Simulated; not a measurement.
A structure of fcc Pt (0 0 1) on tetragonal KNbO3 (0 0 1) (film strained to the substrate, started from cuts of the bulks and a machine-learned relaxation) off equilibrium:

```yaml
crystal:
  lattice:
    - [3.99313, 0.00000, -0.00920]
    - [0.00000, 3.99313, 0.02022]
    - [-1.06660, 0.15122, 31.60992]
  atoms:
    - { symbol: K, position: [0.52765, 0.50276, 0.12257] }
    - { symbol: Nb, position: [0.01456, 0.01242, 0.05749] }
    - { symbol: O, position: [0.98340, 0.48770, 0.04932] }
    - { symbol: O, position: [0.48703, 0.98388, 0.04938] }
    - { symbol: O, position: [0.02105, 0.99831, 0.11591] }
    - { symbol: K, position: [0.56617, 0.49439, 0.25994] }
    - { symbol: Nb, position: [0.04752, 0.99909, 0.19276] }
    - { symbol: O, position: [0.04278, 0.49695, 0.18419] }
    - { symbol: O, position: [0.54293, 0.99636, 0.18421] }
    - { symbol: O, position: [0.06257, 0.99415, 0.25105] }
    - { symbol: K, position: [0.60489, 0.48022, 0.39796] }
    - { symbol: Nb, position: [0.08665, 0.98701, 0.32971] }
    - { symbol: O, position: [0.08180, 0.49098, 0.32094] }
    - { symbol: O, position: [0.58223, 0.99239, 0.32096] }
    - { symbol: O, position: [0.10189, 0.98307, 0.38778] }
    - { symbol: K, position: [0.64381, 0.45689, 0.54062] }
    - { symbol: Nb, position: [0.12405, 0.96981, 0.46857] }
    - { symbol: O, position: [0.12132, 0.47416, 0.45927] }
    - { symbol: O, position: [0.62142, 0.97585, 0.45921] }
    - { symbol: O, position: [0.14061, 0.96359, 0.52603] }
    - { symbol: Pt, position: [0.58786, 0.19832, 0.69855] }
    - { symbol: Pt, position: [0.08665, 0.69641, 0.69856] }
    - { symbol: Pt, position: [0.07175, 0.20388, 0.63783] }
    - { symbol: Pt, position: [0.56786, 0.70975, 0.63828] }
    - { symbol: Pt, position: [0.62466, 0.18298, 0.82343] }
    - { symbol: Pt, position: [0.12461, 0.68297, 0.82343] }
    - { symbol: Pt, position: [0.10599, 0.18908, 0.76104] }
    - { symbol: Pt, position: [0.60579, 0.68936, 0.76102] }
    - { symbol: Pt, position: [0.66475, 0.17479, 0.94645] }
    - { symbol: Pt, position: [0.16387, 0.67556, 0.94643] }
    - { symbol: Pt, position: [0.14405, 0.17853, 0.88574] }
    - { symbol: Pt, position: [0.64389, 0.67838, 0.88571] }
```

Level of theory: PBE (plane waves to 420 eV, PAW). No spin–orbit coupling; the runs are not spin-polarised. Its k-point mesh 8×8×1, Fermi–Dirac width 0.05 eV.

Question: What forces act on the atoms (eV/Å, in the order given), and what is the pressure?

Answer: 
```
atom      Fx      Fy      Fz
----  ------  ------  ------
K1    -0.006  -0.002   0.008
Nb2   -0.059  -0.060   1.166
O3     0.050   0.034  -0.227
O4     0.033   0.047  -0.229
O5     0.014   0.025  -1.082
K6    -0.005  -0.002  -0.084
Nb7    0.013   0.024   0.490
O8     0.002  -0.031   0.183
O9    -0.021   0.003   0.181
O10    0.007  -0.003  -0.704
K11   -0.002  -0.003  -0.092
Nb12   0.005  -0.033   0.424
O13    0.006   0.018   0.176
O14   -0.015  -0.017   0.174
O15    0.000  -0.010  -0.692
K16    0.003  -0.015  -0.278
Nb17   0.002  -0.040   0.126
O18    0.005   0.018   0.212
O19    0.004  -0.009   0.223
O20   -0.006   0.048  -0.542
Pt21   0.013   0.041   0.164
Pt22  -0.001   0.023   0.138
Pt23  -0.043   0.042   0.044
Pt24   0.049  -0.108   0.138
Pt25  -0.015   0.014   0.028
Pt26   0.007  -0.003   0.029
Pt27   0.000  -0.003  -0.041
Pt28  -0.001   0.017  -0.026
Pt29   0.004  -0.048   0.121
Pt30  -0.065   0.016   0.129
Pt31  -0.004  -0.008  -0.080
Pt32   0.027   0.025  -0.078
```

Pressure: -3.36 GPa.
